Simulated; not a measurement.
For Si (Ia-3, No. 206, 8 atoms in the cell; start COD 9011056; another form than the element's usual one), PBE (plane waves, PAW) gives:

| Property | Value |
|---|---|
| equilibrium lattice constant a | 6.659 Å |
| cohesive energy | 4.40 eV/atom |

Question: What does r²SCAN+rVV10 (PAW) give for the same quantities?

Answer: 
- lattice constant a: 6.635 Å (drops by 0.4 %)
- cohesive energy: 4.64 eV/atom (goes up by 0.24 eV/atom)

Changes are worked out from the printed values.

Unless a cell is named, each level is at its own relaxed cell (PBE 18.45, r²SCAN+rVV10 18.25 Å³/atom).

Caveats: the relaxation could not lower the start's symmetry, so the cell can be a saddle point above a distorted one (PBE, r²SCAN+rVV10). The program's density-functional and Hartree–Fock values are scalar-relativistic unless marked +SOC, with PAW data made under PBE.

The program is a code for electronic structure.
